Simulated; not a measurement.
Take Li2S in the anti-fluorite structure (space group Fm-3m, No. 225) as the base.

```yaml
crystal:
  lattice:
    - [0.00000, 2.85283, 2.85283]
    - [2.85283, 0.00000, 2.85283]
    - [2.85283, 2.85283, 0.00000]
  atoms:
    - { symbol: Li, position: [0.25000, 0.25000, 0.25000] }
    - { symbol: Li, position: [0.75000, 0.75000, 0.75000] }
    - { symbol: S, position: [0.00000, 0.00000, 0.00000] }
```

Cartesian axes are those of the cell as printed.

Computed with Kohn–Sham DFT with the PBE functional, run with PAW and 420 eV plane waves, no spin-orbit coupling.

For the base:

* **Valley order**: X along ⟨100⟩ 3.39 eV; Γ 4.25 eV

The change: tensile biaxial strain of 0.50 % in the plane normal to [001], as in epitaxy on a mismatched substrate; the out-of-plane cell vector and the atoms relax.

### Question
How does this affect the in-plane stress and valley order?

### Answer
The mean in-plane stress (compression positive) comes out as -0.5 GPa; the valley order (the lowest conduction-band minima on the path, energy above the VBM, named in the base's zone) becomes X along [001] 3.36 eV; X along [100] 3.39 eV; Γ 4.19 eV (base: X along ⟨100⟩ 3.39 eV; Γ 4.25 eV).

The levels and masses belong to the bands next to the band gap. Whether these cells are dynamically stable was not tested.
